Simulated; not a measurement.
Alloy series in TaN

The reference is TaN in the rock salt structure (space group Fm-3m, No. 225).

```cif
data_N4Ta4
_chemical_formula_sum 'N4 Ta4'
_space_group_name_H-M_alt 'Fm-3m'
_space_group_IT_number 225
_space_group_name_Hall '-F 4 2 3'
_cell_length_a 4.41610
_cell_length_b 4.41610
_cell_length_c 4.41610
_cell_angle_alpha 90.000
_cell_angle_beta 90.000
_cell_angle_gamma 90.000
loop_
_atom_site_label
_atom_site_type_symbol
_atom_site_symmetry_multiplicity
_atom_site_Wyckoff_symbol
_atom_site_fract_x
_atom_site_fract_y
_atom_site_fract_z
_atom_site_occupancy
N1 N 4 a 0.00000 0.00000 0.00000 1
Ta1 Ta 4 b 0.50000 0.50000 0.50000 1
```
(The calculation used a cell of 2 atoms; values per cell refer to that cell.)

The other end (x = 1) is VN in the rock salt structure (space group Fm-3m, No. 225): 8.72 Å³/atom, gap zero.

V replaces a fraction x of Ta; each row is one arrangement (x, atoms in the cell, starting space group or random), fully relaxed.

Level of theory: PBE (plane waves to 420 eV, PAW, spin-orbit coupling left out), earlier PAW set.

| V fraction x | volume per atom (Å³/atom) |
|---|---|
| 0 | 10.765 |
| 0.25 (P4/mmm, 8 atoms) | ? |
| 0.333 (I4/mmm, 6 atoms) | 10.283 |
| 0.75 (P4/mmm, 8 atoms) | 9.419 |
| 0.75 (I4/mmm, 8 atoms) | 9.413 |
| 1 | 8.722 |

Question: Fit V(x) = (1 − x) V(0) + x V(1) − b x(1 − x) with the ends held (b = 0 is Vegard's rule) to the rows shown and predict the withheld row.

Answer: Least squares on the printed values gives b = -0.94 Å³/atom, against 10.254 Å³/atom from the straight line alone (largest residual 0.011 Å³/atom); this predicts 10.431 Å³/atom, and the run gives 10.386 Å³/atom, 0.045 lower.

Other magnetic orders, which the real material may have, were not ruled out. These are small ordered cells, not random alloys; other orderings at the same x differ. No phonon test of stability was made. Seeded moments were not kept for Ta → V, x(V) = 0.75, 8 atoms, P4/mmm and x(V) = 0.75, 8 atoms, I4/mmm. Spin-polarised in the final run: Ta3VN4, Ta2VN3 and TaV3N4; the other runs are not. This is not the structure that TaN has at room temperature and ambient pressure.

The program is an electronic-structure code.
